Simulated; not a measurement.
A structure of zinc blende GaN, (110) cell, strained to GaN -2.0% (GaN held in this type, which need not be the stable form; held in plane at the lattice of GaN strained by -2 %) off equilibrium:

```
CELL_PARAMETERS angstrom
      3.15201     0.00000     0.00000
      0.00000     4.45756     0.00000
      0.00000     0.00000     3.26136
ATOMIC_POSITIONS crystal
  Ga 0.00000 0.00000 0.00000
  N  0.50000 0.25000 0.00000
  Ga 0.50000 0.50000 0.50000
  N  0.00000 0.75000 0.50000
```

These are PBE (plane waves to 420 eV, PAW) values and carry that method's errors. Scalar-relativistic, without spin–orbit coupling. Its k-point mesh 10×7×10, Fermi–Dirac width 0.01 eV.

**Question.** What forces act on the atoms (eV/Å, in the order given), and what is the pressure?

**Answer.** 
```tsv
atom	Fx	Fy	Fz
Ga1	0.000	-0.292	0.000
N2	0.000	0.292	0.000
Ga3	0.000	-0.292	0.000
N4	0.000	0.292	0.000
```

Pressure: 5.06 GPa.
